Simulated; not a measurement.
KZnF3 (cubic perovskite), crystal, 40 atoms, at several temperatures near zero pressure, 3.2 to 5.0 ps sampled at each; residual pressures blur the volumes. Level of theory: PBE (plane waves, PAW). The rows are independent simulations of a few picoseconds. k-points: Γ only; no spin polarisation or spin-orbit coupling. On one frame of each DFT run, denser k-meshes moved the pressure by 0.00 to 0.02 GPa and the forces by up to 0.01 eV/Å rms. Nuclei are classical. Block errors of the runs reach ±2 K and ±0.12 GPa; they miss slow fluctuations and the cell's size. Runs that failed, or whose walks weren't shown free of jumps between electronic states, aren't listed. In preparation the cell's shape was held. Volumes are brought to zero pressure with the measured room-temperature bulk modulus (too stiff for the hot rows), 80 GPa (as listed in G Vaitheeswaran, V Kanchana, Xinxin Zhang et al., Journal of Physics Condensed Matter (2016), arXiv:1609.00541, Table II).

| T (K) | P (GPa) | V at zero pressure (Å³/atom) | first peak of g(F-Zn) (Å) | its height | mean gap at the supercell's Γ (eV) |
|---|---|---|---|---|---|
| 308 | 0.12 | 14.37 | 2.07 | 12.5 | 3.50 |
| 570 | -0.16 | ? | 2.07 | ? | ? |
| 808 | -0.67 | 15.20 | 2.03 | 6.6 | 3.12 |
| 997 | -0.82 | 16.01 | 1.97 | 5.8 | 2.98 |

Problem. Fit V, gap, 1/h² linearly in T on the other rows and predict the withheld entries (an interpolation); show the fit.

Solution. 
- Volume per atom (Å³), at zero pressure: a least-squares line through the 3 other rows gives V = 13.62 + 0.00223 × T, so 14.89 at T = 570. The run gave 14.66, 0.23 below the line (14 % of the span of this column). The slope means a mean volume expansion coefficient of about 15 × 10⁻⁵ per K, which is biased high: the hot cells were under tension, and the room-temperature bulk modulus, too stiff for them, shrinks them too little. The pressure corrections span about 0.2 Å³, against a rise of 1.64 Å³ over the table.
- Gap (eV): a least-squares line through the 3 other rows gives gap = 3.732 − 0.000756 × T, so 3.30 at T = 570. The run gave 3.37, 0.07 above the line (13 % of the span of this column). These gaps belong to each run's own volume and to the cell's Γ point alone.
- Height h of the first peak: a least-squares line through the 3 other rows gives 1/h² = -0.004044 + 3.37e-5 × T, so 8.1 at T = 570. The run gave 8.3, 0.2 above the line (3 % of the span of this column). The peak's width squared grows about as T for classical harmonic bonds, and its height falls as one over the width; the bins of 0.04 Å flatten the sharpest peaks a little.
